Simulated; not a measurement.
A 95-atom cell of O vacancy (broken-bond start) in polar orthorhombic HfO2, charge +1, off equilibrium (a step of a relaxation). All values below come from PBE, PAW (plane waves to 420 eV). 2×2×2 shifted k-points, spin-polarised from a moment of 1 μB. The relaxation began from host sites, with small random moves.

```
95
Lattice="10.588 0.000 0.000 0.000 10.138 0.000 0.000 0.000 10.202" Properties=species:S:1:pos:R:3 pbc="T T T"
Hf    -0.006     1.592     0.776
Hf     2.449     1.385     3.882
Hf     2.834     3.721     1.343
Hf     5.116     3.727     3.878
O      1.292     2.795     0.009
O      1.391     2.730     2.609
O      1.894     0.352     0.560
O      3.361     4.729     3.140
O      3.869     2.343     0.051
O      4.055     2.377     2.597
O      4.581     4.732     0.589
Hf     0.208     1.359     6.426
Hf     2.513     1.330     8.966
Hf     2.821     3.718     6.419
Hf     5.120     3.727     8.972
O      0.705     0.367     8.267
O      1.239     2.734     5.176
O      1.427     2.726     7.714
O      1.935     0.352     5.735
O      3.353     4.728     8.245
O      3.861     2.339     5.148
O      4.078     2.344     7.696
O      4.583     4.729     5.692
Hf     0.183     6.416     1.330
Hf     2.475     6.406     3.881
Hf     2.791     8.782     1.323
Hf     5.115     8.790     3.877
O      0.716     5.412     3.140
O      1.212     7.791     0.046
O      1.446     7.779     2.583
O      1.933     5.418     0.595
O      3.342     9.846     3.125
O      3.860     7.410     0.045
O      4.075     7.420     2.594
O      4.582     9.791     0.591
Hf     0.170     6.430     6.409
Hf     2.483     6.419     8.976
Hf     2.826     8.783     6.426
Hf     5.118     8.785     8.983
O      0.710     5.416     8.238
O      1.198     7.793     5.174
O      1.436     7.794     7.700
O      1.941     5.410     5.695
O      3.367     9.792     8.242
O      3.865     7.412     5.146
O      4.077     7.420     7.698
O      4.582     9.792     5.686
Hf     5.449     1.345     1.319
Hf     7.744     1.373     3.856
Hf     8.088     3.744     1.343
Hf    10.389     3.691     3.839
O      6.002     0.346     3.140
O      6.512     2.721     0.043
O      6.727     2.724     2.599
O      7.230     0.344     0.583
O      8.653     4.718     3.136
O      9.077     2.384    -0.014
O      9.404     2.316     2.536
O      9.881     4.701     0.577
Hf     5.463     1.352     6.416
Hf     7.720     1.329     8.940
Hf     8.111     3.727     6.415
Hf    10.413     3.813     8.895
O      6.010     0.342     8.245
O      6.504     2.715     5.145
O      6.728     2.720     7.691
O      7.229     0.335     5.691
O      8.656     4.722     8.243
O      9.120     2.356     5.120
O      9.380     2.351     7.706
O      9.876     4.729     5.690
Hf     5.458     6.425     1.319
Hf     7.762     6.425     3.870
Hf     8.123     8.795     1.320
Hf    10.397     8.809     3.875
O      6.010     5.407     3.135
O      6.511     7.787     0.042
O      6.728     7.794     2.592
O      7.229     5.406     0.592
O      8.714     9.805     3.123
O      9.152     7.408     0.055
O      9.374     7.420     2.635
O      9.913     9.791     0.573
Hf     5.461     6.424     6.421
Hf     7.765     6.430     8.975
Hf     8.108     8.792     6.421
Hf    10.415     8.782     8.982
O      6.011     5.412     8.249
O      6.504     7.788     5.146
O      6.725     7.792     7.695
O      7.224     5.409     5.686
O      8.650     9.795     8.240
O      9.162     7.426     5.150
O      9.377     7.409     7.704
O      9.903     9.827     5.674
```

### Question
Which atoms (counted from 1) feel the largest forces, and how much energy is released by the end of this relaxation?

### Answer

| atom | Fx | Fy | Fz | size (eV/Å) |
|---|---|---|---|---|
| Hf1 | 2.01 | -3.95 | 6.56 | 7.91 |
| O57 | -1.51 | 1.12 | -1.54 | 2.43 |
| O5 | 0.20 | 1.12 | -1.33 | 1.75 |
| Hf75 | -0.20 | -0.88 | 0.61 | 1.09 |
| Hf2 | 0.82 | 0.43 | 0.06 | 0.93 |
Relaxation lowers the energy by 2.11 eV.
